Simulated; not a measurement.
A 63-atom cell of N vacancy in rock-salt TaN, charge 0, off equilibrium (a step of a relaxation). All values below come from PBE, PAW (plane waves to 420 eV). 4×4×4 shifted k-points, no spin polarisation. The relaxation began from host sites. No random moves were made, so the site's symmetry is held.

```
63
Lattice="8.834 0.000 0.000 0.000 8.834 0.000 0.000 0.000 8.834" Properties=species:S:1:pos:R:3 pbc="T T T"
Ta     0.000     0.000     0.000
Ta     0.000     2.209     2.209
Ta     2.209     0.000     2.209
Ta     2.209     2.209     0.000
N      0.000     2.209     0.000
N      2.209     0.000     0.000
N      2.209     2.209     2.209
Ta     0.000     0.000     4.417
Ta     0.000     2.209     6.626
Ta     2.209     0.000     6.626
Ta     2.209     2.209     4.417
N      0.000     0.000     6.626
N      0.000     2.209     4.417
N      2.209     0.000     4.417
N      2.209     2.209     6.626
Ta     0.000     4.417     0.000
Ta     0.000     6.626     2.209
Ta     2.209     4.417     2.209
Ta     2.209     6.626     0.000
N      0.000     4.417     2.209
N      0.000     6.626     0.000
N      2.209     4.417     0.000
N      2.209     6.626     2.209
Ta     0.000     4.417     4.417
Ta     0.000     6.626     6.626
Ta     2.209     4.417     6.626
Ta     2.209     6.626     4.417
N      0.000     4.417     6.626
N      0.000     6.626     4.417
N      2.209     4.417     4.417
N      2.209     6.626     6.626
Ta     4.417     0.000     0.000
Ta     4.417     2.209     2.209
Ta     6.626     0.000     2.209
Ta     6.626     2.209     0.000
N      4.417     0.000     2.209
N      4.417     2.209     0.000
N      6.626     0.000     0.000
N      6.626     2.209     2.209
Ta     4.417     0.000     4.417
Ta     4.417     2.209     6.626
Ta     6.626     0.000     6.626
Ta     6.626     2.209     4.417
N      4.417     0.000     6.626
N      4.417     2.209     4.417
N      6.626     0.000     4.417
N      6.626     2.209     6.626
Ta     4.417     4.417     0.000
Ta     4.417     6.626     2.209
Ta     6.626     4.417     2.209
Ta     6.626     6.626     0.000
N      4.417     4.417     2.209
N      4.417     6.626     0.000
N      6.626     4.417     0.000
N      6.626     6.626     2.209
Ta     4.417     4.417     4.417
Ta     4.417     6.626     6.626
Ta     6.626     4.417     6.626
Ta     6.626     6.626     4.417
N      4.417     4.417     6.626
N      4.417     6.626     4.417
N      6.626     4.417     4.417
N      6.626     6.626     6.626
```

**Question.** Which atoms (counted from 1) feel the largest forces, and how much energy is released by the end of this relaxation?

**Answer.** 
```json
[
 {"atom": "Ta1", "Fx": "0.00", "Fy": "0.00", "Fz": "1.26", "size (eV/Å)": "1.26"},
 {"atom": "Ta2", "Fx": "0.00", "Fy": "-1.26", "Fz": "0.00", "size (eV/Å)": "1.26"},
 {"atom": "Ta3", "Fx": "-1.26", "Fy": "0.00", "Fz": "0.00", "size (eV/Å)": "1.26"},
 {"atom": "Ta8", "Fx": "0.00", "Fy": "0.00", "Fz": "-1.26", "size (eV/Å)": "1.26"},
 {"atom": "Ta17", "Fx": "0.00", "Fy": "1.26", "Fz": "0.00", "size (eV/Å)": "1.26"},
 {"atom": "Ta34", "Fx": "1.26", "Fy": "0.00", "Fz": "0.00", "size (eV/Å)": "1.26"}
]
```
Relaxation lowers the energy by 0.73 eV.
